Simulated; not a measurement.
Take SnSe₂ in the CdI2 type structure (space group P-3m1, No. 164; a = 3.840 Å, c = 6.006 Å; layered, stacked along the Cartesian z axis) as the base. Axes: x lies along a and z along c of the hexagonal cell.

Level of theory: PBE-D3(BJ) (plane waves to 420 eV, PAW, scalar-relativistic without spin-orbit coupling).

Strains are applied to the cell and any free atomic positions relax; under biaxial strain the out-of-plane vector relaxes too.

One change was made to it. Results:

```json
[
 {"quantity": "gap character", "base": "indirect, K–Γ (79 % along) → k = (0, 0.400, 1/3) in the run's primitive reciprocal basis", "after": "indirect, k = (0, 0.100, 0.167) in the run's primitive reciprocal basis → k = (0, 0.400, -1/3) in the run's primitive reciprocal basis"},
 {"quantity": "band gap", "base": "0.36 eV", "after": "0.50 eV"}
]
```

Task: Which of these changes matches the shifts?
A. biaxial strain −1.91 %, plane normal [001], relaxed out of plane
B. strain tensor (xx, yy, zz, yz, xz, xy) = (−1.91, −0.92, +0.57, +0.75, +0.66, +0.72) %
C. biaxial strain −4.26 %, plane normal [001], relaxed out of plane

Result: A, biaxial strain −1.91 %, plane normal [001], relaxed out of plane. For comparison, the band gap in the other runs: biaxial strain −4.26 %, plane normal [001], relaxed out of plane gives 0.29 eV; strain tensor (xx, yy, zz, yz, xz, xy) = (−1.91, −0.92, +0.57, +0.75, +0.66, +0.72) % gives 0.34 eV.

Stability against distortions was not tested. A zero or small gap of SnSe2 under biaxial strain −4.26 %, plane normal [001], relaxed out of plane can be the functional's error rather than a property of the material. k-point labels follow each cell's own Brillouin zone.

The program is a first-principles code.
